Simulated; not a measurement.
A structure of (SrTiO3)5/(KTaO3)1 cubic perovskite (001) superlattice on KTaO3 (untilted, as the cell's symmetry holds it, where a distortion can lie lower) off equilibrium:

```
CELL_PARAMETERS angstrom
      4.02460     0.00000     0.00000
      0.00000     4.02460     0.00000
      0.00000     0.00000    23.38360
ATOMIC_POSITIONS crystal
  Sr 0.00000 0.00000 0.00000
  O  0.50000 0.50000 0.00000
  Ti 0.50000 0.50000 0.08279
  O  0.50000 0.00000 0.08279
  O  0.00000 0.50000 0.08279
  Sr 0.00000 0.00000 0.16558
  O  0.50000 0.50000 0.16558
  Ti 0.50000 0.50000 0.24837
  O  0.50000 0.00000 0.24837
  O  0.00000 0.50000 0.24837
  Sr 0.00000 0.00000 0.33116
  O  0.50000 0.50000 0.33116
  Ti 0.50000 0.50000 0.41394
  O  0.50000 0.00000 0.41394
  O  0.00000 0.50000 0.41394
  Sr 0.00000 0.00000 0.49673
  O  0.50000 0.50000 0.49673
  Ti 0.50000 0.50000 0.57952
  O  0.50000 0.00000 0.57952
  O  0.00000 0.50000 0.57952
  Sr 0.00000 0.00000 0.66231
  O  0.50000 0.50000 0.66231
  Ti 0.50000 0.50000 0.74510
  O  0.50000 0.00000 0.74510
  O  0.00000 0.50000 0.74510
  K  0.00000 0.00000 0.82952
  O  0.50000 0.50000 0.82952
  Ta 0.50000 0.50000 0.91558
  O  0.50000 0.00000 0.91558
  O  0.00000 0.50000 0.91558
```

Method: PBE (plane waves to 420 eV, PAW). Spin–orbit coupling is left out; the runs are not spin-polarised. Its k-point mesh 9×9×2, Fermi–Dirac width 0.05 eV.

Question: What forces act on the atoms (eV/Å, in the order given), and what is the pressure?

Answer: 
```tsv
atom	Fx	Fy	Fz
Sr1	0.000	0.000	0.487
O2	0.000	0.000	-0.034
Ti3	0.000	0.000	1.391
O4	0.000	0.000	-0.358
O5	0.000	0.000	-0.358
Sr6	0.000	0.000	0.312
O7	0.000	0.000	-0.792
Ti8	0.000	0.000	0.951
O9	0.000	0.000	-0.249
O10	0.000	0.000	-0.249
Sr11	0.000	0.000	0.311
O12	0.000	0.000	-0.763
Ti13	0.000	0.000	0.946
O14	0.000	0.000	-0.247
O15	0.000	0.000	-0.247
Sr16	0.000	0.000	0.319
O17	0.000	0.000	-0.748
Ti18	0.000	0.000	0.923
O19	0.000	0.000	-0.258
O20	0.000	0.000	-0.258
Sr21	0.000	0.000	0.543
O22	0.000	0.000	-0.532
Ti23	0.000	0.000	-0.068
O24	0.000	0.000	-0.412
O25	0.000	0.000	-0.412
K26	0.000	0.000	-0.853
O27	0.000	0.000	3.199
Ta28	0.000	0.000	-5.037
O29	0.000	0.000	1.246
O30	0.000	0.000	1.246
```

Pressure: -3.00 GPa.
